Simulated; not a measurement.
Output of an unnamed-code run (abridged):

```
WARN the atoms were moved onto the symmetric positions of the space group found under crystal.symmetry.tolerance 1.0e-5 (fractional …
WARN dft: RAYON_NUM_THREADS=1 ignored (pool sized by the plan → 1); use --threads N
Pseudopotentials: kind: paw
Pseudopotential: Al, paw, valence charge 3
Pseudopotential: N, paw, valence charge 5
Crystal: 12 atoms, lattice volume = 124.187 Å³
Basis set: ecut = 420 eV, 2415 PW (Γ), exchange–correlation on 48×48×216 points (8 copies of the dense FFT grid, shifted against one another)
Bands: 36, of which v1, the nominal top of the filled ones, is band 24 counted from 1 (23 counted from 0)
Symmetry: 12 space group operations
Space group: P63mc (ITA 186), of the structure as read, at distance tolerance 5.0e-5 Å
k-points: 38 of 432 (time reversal used)
Initial density: superposition of atomic densities (chi_scale 0.1, normalization cell, long waves kept (reshape's long-wave potential 0.00 eV rms))
Initial wavefunctions: pseudopotential atomic-orbital guess
Eigensolver: davidson
Functional: x = pbe(κ = 0.804, μ = 0.2195149727645171), c = pbe(β = 0.06672455060314922)
SCF iter   1: F=—  HF=-5554.105969 eV  |F-HF|=—  |Δ(HF+E_count)|=         —  Δρ=1.41e-1  dr2=2.98e1  ethr=3.10e-3  ⟨swp⟩=7.7  Hψ=6916  notcnv=0  defer=20
all-band conjugate gradients solve this SCF's bands
preconditioner: auto → none
SCF iter   2: F=—  HF=-5545.551478 eV  |F-HF|=—  |Δ(HF+E_count)|=    8.55e0  Δρ=3.62e-2  dr2=1.13e0  ethr=3.10e-3  ⟨swp⟩=3.3  Hψ=3225  notcnv=0  defer=240
SCF iter   3: F=—  HF=-5545.322347 eV  |F-HF|=—  |Δ(HF+E_count)|=   2.29e-1  Δρ=1.44e-2  dr2=1.42e-1  ethr=2.35e-3  ⟨swp⟩=1.1  Hψ=1427  notcnv=0  defer=240
SCF iter   4: F=—  HF=-5545.304818 eV  |F-HF|=—  |Δ(HF+E_count)|=   1.75e-2  Δρ=7.54e-4  dr2=8.00e-4  ethr=2.95e-4  ⟨swp⟩=2.0  Hψ=1344  notcnv=0  defer=240
SCF iter   5: F=—  HF=-5545.304697 eV  |F-HF|=—  |Δ(HF+E_count)|=   1.20e-4  Δρ=2.58e-4  dr2=6.03e-5  ethr=1.67e-6  ⟨swp⟩=2.1  Hψ=1910  notcnv=0  defer=240
SCF iter   6: F=—  HF=-5545.304492 eV  |F-HF|=—  |Δ(HF+E_count)|=   2.05e-4  Δρ=8.35e-5  dr2=3.35e-6  ethr=1.26e-7  ⟨swp⟩=2.0  Hψ=1914  notcnv=0  defer=240
SCF iter   7: F=-5545.304495 eV  HF=-5545.304495 eV  |F-HF|=4.87e-8  |Δ(HF+E_count)|=   2.69e-6  Δρ=1.34e-5  dr2=9.23e-8  ethr=2.08e-10  ⟨swp⟩=13.1  Hψ=7963  notcnv=0
SCF 1 converged in 7 iterations: F = -5545.304495 eV  dr2 = 9.23e-8
SCF converged after 7 iterations
Free energy (F): -5545.304495 eV
Harris-Foulkes:  -5545.304495 eV  (|F-HF|=4.87e-8)
Internal energy: -5545.304495 eV  (E = F + TS)
E sigma→0 (E₀):  -5545.304495 eV
Fermi energy:    9.031920 eV
--- Per-component energies (eV) ---
  E_band       = 94.780821
  E_kinetic    = 942.259621
  E_local      = -1252.801113  (includes V_loc(G=0)·N_el)
  E_nonlocal   = 268.196319
  E_hartree    = 462.509374
  E_xc         = -595.007371
  E_vxc        = -642.808397  (∫ρ·V_xc dr)
  E_paw        = -3587.727913  (= ΣΔE_a)
  E_vpaw       = -145.091636  (= ΣTr[D̂ρ^β])
  E_aug_tail   = 0.005136  (compensation charges beyond the density's cutoff)
  E_ewald      = -1782.738549
  E_smearing   = -0.000000  (= −TS)
  E_closure    = -0.000000  (closes the sum)
  Σ components = -5545.304495   (vs F -5545.304495, Δ=0.00e0)
--- Forces (eV/Å), atoms counted from 1 ---
  atom   1  Al     0.00000000     0.00000000    -0.17173785
  atom   2  Al    -0.00000000    -0.00000000    -0.17173785
  atom   3  Al    -0.00000000    -0.00000000     0.12098801
  atom   4  Al     0.00000000     0.00000000     0.12098801
  atom   5  Al     0.00000000     0.00000000     0.04129097
  atom   6  Al    -0.00000000    -0.00000000     0.04129097
  atom   7  N     -0.00000000     0.00000000     0.04015717
  atom   8  N      0.00000000    -0.00000000     0.04015717
  atom   9  N      0.00000000     0.00000000     0.04427458
  atom  10  N      0.00000000    -0.00000000     0.04427458
  atom  11  N     -0.00000000    -0.00000000    -0.07493593
  atom  12  N      0.00000000     0.00000000    -0.07493593
  max |Σ_I F_I| component: 7.39e-5 eV/Å
--- Stress (GPa, compression-positive) ---
        6.892192       0.000000       0.000000
        0.000000       6.892192       0.000000
        0.000000       0.000000       4.487065
  P = ⅓ Tr σ = 6.0905 GPa (60.905 kbar)
  The stress holds the Pulay correction. Without it, at fixed plane waves, as pw.x and ABINIT print it: P = 5.8240 GPa
--- Band table (eV; the first three rows and the last of 38) ---
  k-point 0: bands = ["-7.9759", "-7.6162", "-7.5328", "-6.6130", "-6.5471", "-5.9094", "1.1502", "2.4223", "2.5104", "5.1425", "5.2259", "6.5274", "6.5274", "6.6067", "6.6067", "6.6986", "6.6986", "6.8806", "6.8806", "6.9525", "6.9525", "7.0505", [...]
  k-point 1: bands = ["-7.9303", "-7.7965", "-7.2814", "-6.9425", "-6.2441", "-6.0003", "1.3144", "1.7757", "3.3091", "4.2351", "6.0744", "6.5404", "6.5404", "6.5756", "6.5756", "6.7456", "6.7456", "6.7695", "6.8247", "6.8247", "6.9959", "6.9959", [...]
  k-point 2: bands = ["-7.8847", "-7.5301", "-7.4463", "-6.5430", "-6.4767", "-5.8552", "1.2592", "2.4797", "2.5687", "5.0360", "5.1139", "6.1215", "6.2587", "6.3461", "6.4008", "6.5089", "6.5773", "6.5967", "6.6595", "6.7746", "6.8388", "6.9100", [...]
  k-point 37: bands = ["-5.4942", "-5.4942", "-5.3895", "-5.3895", "-5.3460", "-5.3457", "2.4357", "2.4563", "2.4563", "2.5859", "2.7434", "2.7434", "3.3353", "3.3353", "3.5458", "3.8899", "4.0573", "4.0573", "5.3448", "5.3448", "5.5879", "5.8483", [...]
```

The structure:

```xyz
12
Lattice="3.0802 0.0000 0.0000 -1.5401 2.6675 0.0000 0.0000 0.0000 15.1144" Properties=species:S:1:pos:R:3 pbc="T T T"
Al     0.0000     0.0000     0.0000
Al     0.0000     0.0000     7.5572
Al     1.5401     0.8892    12.5941
Al     0.0000     1.7784     5.0369
Al     1.5401     0.8892     2.5165
Al     0.0000     1.7784    10.0737
N      0.0000     0.0000    13.2190
N      0.0000     0.0000     5.6618
N      1.5401     0.8892    10.6987
N      0.0000     1.7784     3.1415
N      1.5401     0.8892     0.6272
N      0.0000     1.7784     8.1844
```

Problem. Reconstruct the input of this run.

Solution. Other spellings and defaults could give the same log, and not every line can be read from it. The input that was run (DFT, PBE, plane waves, PAW files):

Unnamed-code input:
```yaml
crystal:
  lattice:
    - [3.080195, 0.000000, 0.000000]
    - [-1.540098, 2.667527, 0.000000]
    - [0.000000, 0.000000, 15.114386]
  atoms:
    - { symbol: Al, position: [0.000000, 0.000000, 0.000000] }
    - { symbol: Al, position: [0.000000, 0.000000, 0.500000] }
    - { symbol: Al, position: [0.666667, 0.333333, 0.833250] }
    - { symbol: Al, position: [0.333333, 0.666667, 0.333250] }
    - { symbol: Al, position: [0.666667, 0.333333, 0.166500] }
    - { symbol: Al, position: [0.333333, 0.666667, 0.666500] }
    - { symbol: N, position: [0.000000, 0.000000, 0.874600] }
    - { symbol: N, position: [0.000000, 0.000000, 0.374600] }
    - { symbol: N, position: [0.666667, 0.333333, 0.707850] }
    - { symbol: N, position: [0.333333, 0.666667, 0.207850] }
    - { symbol: N, position: [0.666667, 0.333333, 0.041500] }
    - { symbol: N, position: [0.333333, 0.666667, 0.541500] }
basis:
  ecutwfc: 420.0
kpoints:
  mp_grid: { grid: [12, 12, 3] }
hamiltonian:
  xc: pbe
  pseudopotentials: { paw: { folder: ./paw }, kind: paw }
scf:
  occupations: { method: fermi_dirac, width: 0.05 }
output:
  forces: true
  eigenvalues: true
  stress: true
```

The starting cell was generated: these elements placed on a structure prototype, without a prior relaxation; it need not be a known phase or ordering of this composition. Its lattice was rescaled by a random factor within 2.5 % of one. With a pressure of about 6 GPa the cell is away from its equilibrium volume at this level. The unnamed code's pressure includes its estimate of the finite-basis (Pulay) stress.

The unnamed code is a quantum-chemistry and plane-wave program.
